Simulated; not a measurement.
# Li2O2 (P6₃/mmc, No. 194)

The numbers are results of PBEsol (PAW), not measurements.

Numerical settings: plane-wave cutoff 520 eV, 12×12×6 k mesh (along the axes of the cell as run), Fermi–Dirac smearing 0.01 eV, scalar-relativistic PAW data made under PBE.

Cell (relaxed at this level):

LiO has the hexagonal space group P6₃/mmc (No. 194), Pearson symbol hP8. Cell: a = b = 3.123 Å, c = 7.565 Å, α = β = 90.00°, γ = 120.00°. Li1 on 2c has 6 O at 1.957 Å. Li2 on 2a is surrounded by 6 O at 2.128 Å (octahedral). O on 4f sees 1 O at 1.523 Å and 3 Li at 1.957 Å and 3 Li at 2.128 Å. (Neighbours: up to the widest gap in distance over summed covalent radii, below 1.35, at either atom; cation-cation and far metal-metal contacts left out.)

- band gap = 2.20 eV (on the SCF k mesh)
- bulk modulus = 76.5 GPa

Note: the relaxation could not lower the start's symmetry, so the cell can be a saddle point above a distorted one; the bulk modulus is −V dP/dV from two relaxed cells at ±2 % in volume.

Computed values are for the static lattice.

It cost about 80 core-seconds (a rough figure) of CPU time.

The program is a first-principles code.
